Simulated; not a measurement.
Consider a 9-atom supercell of PbI₂ in the CdI2 type structure (space group P-3m1, No. 164; a = 4.5593 Å, c = 6.9727 Å) at its relaxed geometry.

(Cell as relaxed with PBE-D3(BJ).)

Levels (PAW, earlier PAW set): PBE-D3(BJ) (420 eV, no SOC); PBEsol-D3(BJ) (420 eV, no spin-orbit coupling).

Each level relaxes its own structure.

Now apply this change: one Pb atom is replaced by Si, atoms relaxed at fixed cell, starting from a slightly rattled geometry.

```tsv
quantity	PBE-D3(BJ)	PBEsol-D3(BJ)
pressure	-1.0 GPa	?
largest displacement of a host atom from its site in the perfect cell	0.26 Å	?
```

**Question.** Predict the PBEsol-D3(BJ) column.

**Answer.** 
- pressure, PBEsol-D3(BJ): -1.2 GPa
- largest displacement of a host atom from its site in the perfect cell, PBEsol-D3(BJ): 0.26 Å

PBE-D3(BJ)'s pressure lies 0.2 GPa above PBEsol-D3(BJ)'s; the two agree on the largest displacement of a host atom from its site in the perfect cell. Neither level is exact; PBEsol-D3(BJ) is the comparison here, not a measurement.

The magnetic state is the one reached from the starting moments; the real material's order can differ, and small cells can't hold many antiferromagnetic ones. The cell is small, so the values are those of an ordered compound at a high defect concentration; dilute-limit values will differ. Seeded moments were not kept for Si on a Pb site. The program warned that a D3 coordination switch lies within reach, so dispersion energies are less smooth here.
